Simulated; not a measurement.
The parent structure is CdIn2Te4 (space group I-4, No. 82).

```xyz
7
Lattice="-3.1169 3.1169 6.2100 3.1169 -3.1169 6.2100 3.1169 3.1169 -6.2100" Properties=species:S:1:pos:R:3 pbc="T T T"
Cd     0.0000     0.0000     0.0000
In     0.0000     0.0000     6.2100
In     0.0000     3.1169     3.1050
Te     1.7452     1.3870     1.7274
Te     1.3870     4.4886    -1.7274
Te     1.3717     1.7300     7.9374
Te     1.7300    -1.3717     4.4826
```

Cartesian axes are those of the cell as printed.

Level of theory: PBEsol (plane waves to 420 eV, PAW, scalar-relativistic without spin-orbit coupling).

One thing is altered: uniaxial strain ε_xx = −1.50 %, all other strain components held at zero, atoms relaxed at fixed cell.

Predict the stress tensor and what it implies for the stiffness.

Stress of the strained cell less that of the base (GPa, compression positive):
```
   0.57    0.00    0.00
   0.00    0.30    0.00
   0.00    0.00    0.34
```

Then −Δσ_ii/ε with ε = -0.0150 gives secant stiffness values (nonlinear terms included at this strain): C11 ≈ 38 GPa, C12 ≈ 20 GPa and C13 ≈ 22 GPa.

Stability against distortions was not tested.

The program is a code for electronic structure.
